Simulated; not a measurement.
Related cells compared by their size of the site moment on Co.

Cell A: a sheet of composition Co3 laid out as a (0001) plane of Co (hcp, P6₃/mmc), 3 atoms, hexagonal cell of 2.47 Å (5.3 Å²), symmetry P-6m2, 4.0 Å thick under 16 Å of vacuum, in-plane vectors held at the crystal's; planes from bottom to top: Co × 3; all atoms within 0.5 Å of the crystal's sites, so no reconstruction; a model cell; spin state with PBE: parallel moments, net moment 5.0 μB a cell, k-point mesh 21×21×1.
```
CELL_PARAMETERS angstrom
      2.46918     0.00000     0.00000
     -1.23459     2.13838     0.00000
      0.00000     0.00000    20.00519
ATOMIC_POSITIONS crystal
  Co 0.00000 0.00000 0.40091
  Co 0.33333 0.66667 0.50000
  Co 0.00000 0.00000 0.59909
```

Cell B: a stack of composition Co3C2 built on Co (hcp, P6₃/mmc) (0001), with 3 atoms on that crystal's sites, 5 atoms, hexagonal cell of 2.47 Å (5.3 Å²), symmetry P3m1, 7.1 Å thick under 16 Å of vacuum, in-plane vectors held at the crystal's, which may strain the added film; planes from bottom to top: Co × 3 | C2, its two faces unlike (dipole correction applied); spin state with PBE: parallel moments, net moment 5.0 μB a cell, k-point mesh 21×21×1.
```yaml
crystal:
  lattice:
    - [2.46918, 0.00000, 0.00000]
    - [-1.23459, 2.13838, 0.00000]
    - [0.00000, 0.00000, 23.45794]
  atoms:
    - { symbol: Co, position: [0.00000, 0.00000, 0.34782] }
    - { symbol: Co, position: [0.33333, 0.66667, 0.43233] }
    - { symbol: Co, position: [0.00000, 0.00000, 0.51638] }
    - { symbol: C, position: [0.00000, 0.00000, 0.65030] }
    - { symbol: C, position: [0.66667, 0.33333, 0.65032] }
```

Cell C: a stack of composition Co3C2 built on Co (hcp, P6₃/mmc) (0001), with 3 atoms on that crystal's sites, 5 atoms, hexagonal cell of 2.47 Å (5.3 Å²), symmetry P3m1, 6.1 Å thick under 16 Å of vacuum, in-plane vectors held at the crystal's, which may strain the added film; planes from bottom to top: Co × 3 | C2, its two faces unlike (dipole correction applied); spin state with PBE: parallel moments, net moment 4.8 μB a cell, k-point mesh 21×21×1.
```yaml
crystal:
  lattice:
    - [2.46918, 0.00000, 0.00000]
    - [-1.23459, 2.13838, 0.00000]
    - [0.00000, 0.00000, 22.07684]
  atoms:
    - { symbol: Co, position: [0.00000, 0.00000, 0.36394] }
    - { symbol: Co, position: [0.33333, 0.66667, 0.45283] }
    - { symbol: Co, position: [0.00000, 0.00000, 0.54201] }
    - { symbol: C, position: [0.00000, 0.00000, 0.63823] }
    - { symbol: C, position: [0.66667, 0.33333, 0.63749] }
```

Plane-wave PAW calculations with the program, its PAW set soft_1, cutoff 420 eV, 500 eV for r2SCAN. The structures are at rest with PBE+D3(BJ), within the held lattices; other levels are single points on them. Neutral cells; Fermi-Dirac smearing of at most 0.10 eV in the solids, energies taken to zero width. The lattices are those relaxed with PBE+D3(BJ) or held as stated, so at other levels the solids can be strained, which adds to the spread. No structure search was made; lower ones may exist. Spin states are those reached from the starting moments, not proven ground states. Values are for these cell sizes. A dispersion term ran beside these levels; it doesn't touch the electrons. Spin density integrated in a sphere around each atom; mean over the atoms, with the range where they differ.

Values (μB):

```csv
system,PBE,r2SCAN
A,1.74 (1.71 to 1.75),1.95 (1.90 to 1.98)
B,1.73 (1.71 to 1.75),1.94 (1.91 to 1.98)
C,1.65 (1.54 to 1.75),1.87 (1.75 to 1.96)
```

With PBE the value is lowest for C and highest for A. With r2SCAN the value is lowest for C and highest for A.
